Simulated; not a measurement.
The reference is CdSe in the zinc blende structure (space group F-43m, No. 216; a = 6.196 Å). Axes: x, y, z lie along the cube axes.

The values are results of DFT with PBE, PAW potentials and a 420 eV plane-wave cutoff, scalar-relativistic without spin-orbit coupling, not measurements.

Strains are applied to the cell and any free atomic positions relax.

One change was made to it. Results:

```json
[
 {"quantity": "band gap", "base": "0.49 eV", "after": "0.42 eV"},
 {"quantity": "gap character", "base": "direct at Γ", "after": "direct at Γ"},
 {"quantity": "pressure (mean of the normal stresses, compression positive)", "base": "-0.01 GPa", "after": "-1.06 GPa"}
]
```

Task: What was done to the base?
A) uniaxial strain ε_zz = +1.00 %
B) uniaxial strain ε_zz = −2.50 %
C) uniaxial strain ε_zz = +2.50 %

Result: C, uniaxial strain ε_zz = +2.50 %. For comparison, the band gap in the other runs: uniaxial strain ε_zz = +1.00 % gives 0.46 eV; uniaxial strain ε_zz = −2.50 % gives 0.50 eV.

Stability against distortions was not tested. Labels are those of the standard path for the cell's own space group.
